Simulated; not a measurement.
The starting structures come from a database of crystals and need not be the phases stable at ambient conditions.

**Evanescent states of Ba2SrTeO6 (R-3, not sure to be the ambient phase, 10 atoms a cell, 16.5 Å³ an atom, -4 GPa at this level) along the normal of (110)**

All values below come from r2SCAN (plane waves, PAW).

The gap is the functional's own, uncorrected, and κ follows it; spin-orbit coupling is left out.

Energies count from the valence-band top; κ is the least over a 6×4 mesh across the current.

```json
[
 {"E (eV)": "0.09", "κ (1/Å)": "0.209", "where": "off Γ"},
 {"E (eV)": "0.27", "κ (1/Å)": "0.281", "where": "off Γ"},
 {"E (eV)": "0.45", "κ (1/Å)": "0.323", "where": "off Γ"},
 {"E (eV)": "0.63", "κ (1/Å)": "0.338", "where": "Γ"},
 {"E (eV)": "0.81", "κ (1/Å)": "0.346", "where": "Γ"},
 {"E (eV)": "0.99", "κ (1/Å)": "___", "where": "Γ"},
 {"E (eV)": "1.17", "κ (1/Å)": "___", "where": "Γ"},
 {"E (eV)": "1.35", "κ (1/Å)": "___", "where": "Γ"},
 {"E (eV)": "1.53", "κ (1/Å)": "___", "where": "Γ"},
 {"E (eV)": "1.71", "κ (1/Å)": "___", "where": "Γ"},
 {"E (eV)": "1.89", "κ (1/Å)": "___", "where": "Γ"},
 {"E (eV)": "2.07", "κ (1/Å)": "___", "where": "Γ"},
 {"E (eV)": "2.25", "κ (1/Å)": "___", "where": "Γ"},
 {"E (eV)": "2.43", "κ (1/Å)": "___", "where": "Γ"},
 {"E (eV)": "2.61", "κ (1/Å)": "___", "where": "Γ"},
 {"E (eV)": "2.79", "κ (1/Å)": "___", "where": "Γ"},
 {"E (eV)": "2.97", "κ (1/Å)": "0.279", "where": "Γ"},
 {"E (eV)": "3.15", "κ (1/Å)": "0.254", "where": "Γ"},
 {"E (eV)": "3.33", "κ (1/Å)": "0.223", "where": "Γ"},
 {"E (eV)": "3.51", "κ (1/Å)": "0.181", "where": "Γ"},
 {"E (eV)": "3.69", "κ (1/Å)": "0.115", "where": "Γ"}
]
```

Task: Fill in the missing entries.

Result: 
- 0.99, κ (1/Å): 0.352
- 1.17, κ (1/Å): 0.355
- 1.35, κ (1/Å): 0.357
- 1.53, κ (1/Å): 0.356
- 1.71, κ (1/Å): 0.354
- 1.89, κ (1/Å): 0.350
- 2.07, κ (1/Å): 0.344
- 2.25, κ (1/Å): 0.336
- 2.43, κ (1/Å): 0.326
- 2.61, κ (1/Å): 0.314
- 2.79, κ (1/Å): 0.298
